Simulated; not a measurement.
Start of a relaxation of MgS/ZnSe zinc blende (001) superlattice Mg6Zn6S7Se5 on MgS, with like interfaces (MgS held in this type, which need not be the stable form):

```
CELL_PARAMETERS angstrom
      4.02922     0.00000     0.00000
      0.00000     4.02922     0.00000
      0.00000     0.00000    34.37575
ATOMIC_POSITIONS crystal
  Mg 0.00000 0.00000 0.04144
  S  0.50000 0.00000 0.08288
  Mg 0.50000 0.50000 0.12432
  S  0.00000 0.50000 0.16576
  Mg 0.00000 0.00000 0.20720
  S  0.50000 0.00000 0.24864
  Mg 0.50000 0.50000 0.29008
  S  0.00000 0.50000 0.33152
  Mg 0.00000 0.00000 0.37296
  S  0.50000 0.00000 0.41440
  Mg 0.50000 0.50000 0.45584
  S  0.00000 0.50000 0.49728
  Zn 0.00000 0.00000 0.53897
  Se 0.50000 0.00000 0.58090
  Zn 0.50000 0.50000 0.62284
  Se 0.00000 0.50000 0.66477
  Zn 0.00000 0.00000 0.70671
  Se 0.50000 0.00000 0.74864
  Zn 0.50000 0.50000 0.79058
  Se 0.00000 0.50000 0.83251
  Zn 0.00000 0.00000 0.87444
  Se 0.50000 0.00000 0.91638
  Zn 0.50000 0.50000 0.95831
  S  0.00000 0.50000 0.00000
```

Calculation: PBE (plane waves to 420 eV, PAW). No spin–orbit coupling. Its k-point mesh 6×6×1, Fermi–Dirac width 0.01 eV.

Held fixed: cell quantities a, b, angles; free forces relaxed under 0.02 eV/Å.

### Question
What does it relax into, and how much energy is released?

### Answer
The energy falls by 0.088 eV, and the end has space group P-4m2, which the start had and the run cannot lower.

```
CELL_PARAMETERS angstrom
      4.02922     0.00000     0.00000
      0.00000     4.02922     0.00000
      0.00000     0.00000    34.08012
ATOMIC_POSITIONS crystal
  Mg 0.00000 0.00000 0.03974
  S  0.50000 0.00000 0.08149
  Mg 0.50000 0.50000 0.12328
  S  0.00000 0.50000 0.16507
  Mg 0.00000 0.00000 0.20685
  S  0.50000 0.00000 0.24864
  Mg 0.50000 0.50000 0.29043
  S  0.00000 0.50000 0.33221
  Mg 0.00000 0.00000 0.37400
  S  0.50000 0.00000 0.41579
  Mg 0.50000 0.50000 0.45754
  S  0.00000 0.50000 0.49920
  Zn 0.00000 0.00000 0.53713
  Se 0.50000 0.00000 0.57944
  Zn 0.50000 0.50000 0.62166
  Se 0.00000 0.50000 0.66399
  Zn 0.00000 0.00000 0.70631
  Se 0.50000 0.00000 0.74864
  Zn 0.50000 0.50000 0.79097
  Se 0.00000 0.50000 0.83329
  Zn 0.00000 0.00000 0.87562
  Se 0.50000 0.00000 0.91785
  Zn 0.50000 0.50000 0.96015
  S  0.00000 0.50000 0.99808
```
